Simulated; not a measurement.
ZnSe, response to strain

The reference is ZnSe in the zinc blende structure (space group F-43m, No. 216; a = 5.7330 Å). Axes: x, y, z lie along the cube axes.

Strains are applied to the cell and any free atomic positions relax; under stress the whole cell relaxes.

Levels (PAW): PBE (420 eV, no SOC); r2SCAN (500 eV, no spin-orbit coupling); HSE06 (420 eV, spin-orbit coupling left out); PBE+SOC (420 eV, with spin-orbit coupling).

Band gaps by level, all at the geometries relaxed with PBE:

```tsv
case	PBE	r2SCAN	HSE06	PBE+SOC
base	1.15 eV	1.72 eV	2.26 eV	1.03 eV
isotropic strain −3.01 %	1.52 eV	2.11 eV	2.68 eV	1.40 eV
uniaxial strain ε_xx = −0.59 %	1.16 eV	1.73 eV	2.27 eV	1.04 eV
uniaxial strain ε_yy = +1.39 %	1.08 eV	1.64 eV	2.18 eV	0.96 eV
strain tensor (xx, yy, zz, yz, xz, xy) = (+2.05, +0.00, −1.35, −0.42, +0.23, +0.59) %	1.05 eV	1.61 eV	2.15 eV	0.95 eV
uniaxial stress, 1 GPa compression along z	1.10 eV	1.67 eV	2.21 eV	1.01 eV
```

Single points use the geometry relaxed with PBE. Differences between runs with and without spin-orbit coupling are approximate. Stability under load was not tested beyond the relaxation.
